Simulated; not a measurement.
Consider a (001) superlattice of 4 unit cells of BaHfO3 and 4 of KTaO3 (both in the cubic perovskite type), in-plane lattice that of BaHfO3; the last plane of KTaO3 is replaced by that of BaHfO3, so both interfaces are alike; the cell holds Ba4O24Hf5K4Ta3 (untilted and non-polar, as the cell's symmetry holds it, where a distortion can lie lower).

Computed with PBE (plane waves to 420 eV, PAW). Scalar-relativistic, without spin–orbit coupling; the runs are not spin-polarised. Its k-point mesh 9×9×1, Fermi–Dirac width 0.05 eV.

**Question.** Predict its period and gap.

**Answer.** 
| Quantity | Result |
|---|---|
| period | 32.94 Å |
| in-plane lattice vector | 4.206 Å |
| strain of bulk KTaO3 held on this lattice, in plane and along the normal | +4.52 %, then -1.45 % |
| PBE gap of the superlattice by band count | none: with a TaO2 plane replaced by HfO2, the cell is one electron short of filled bands (389 electrons in the run, an odd number), so that it is a hole-doped metal; this says nothing of the gap of a charge-balanced superlattice |
| band offsets | not given, since the middle of a layer isn't like its bulk (the averaged potential bends, or planes rumple or pair) |
